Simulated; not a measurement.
**BeSnN2 (model structure, from the GaCuO2 type, R-3m, No. 166): band gap by level of theory**

No measured value is used here.

| level (code) | value (eV) |
|---|---|
| LDA | (withheld) |
| PBE+SOC | 1.40 (indirect) |
| PBEsol+SOC | 1.33 (indirect) |
| r²SCAN+SOC | 1.80 (indirect) |
| HSE06 | 2.42 |

**Question.** Complete the blanks.

**Answer.** 
- LDA, value (eV): 1.38

Computed values are for a static lattice. Spin–orbit coupling is included only where a level's name says +SOC; with heavier elements it mostly lowers gaps and can invert bands.  LDA, PBE+SOC, PBEsol+SOC, r²SCAN+SOC: the gap is read on the k mesh or supercell of the run alone and can be too large. HSE06: the gap is likewise read on the run's mesh, which is coarser (10×10×10, against 20×20×20 for the other levels). Values are at the PBEsol cell. Cutoffs and k meshes differ between the levels. The program's density-functional and Hartree–Fock values are scalar-relativistic unless marked +SOC, with PAW data made under PBE.

A model structure was made by putting elements into a prototype or built by hand; it is no filed structure, need not be a known phase, and can be a saddle point held by its symmetry.
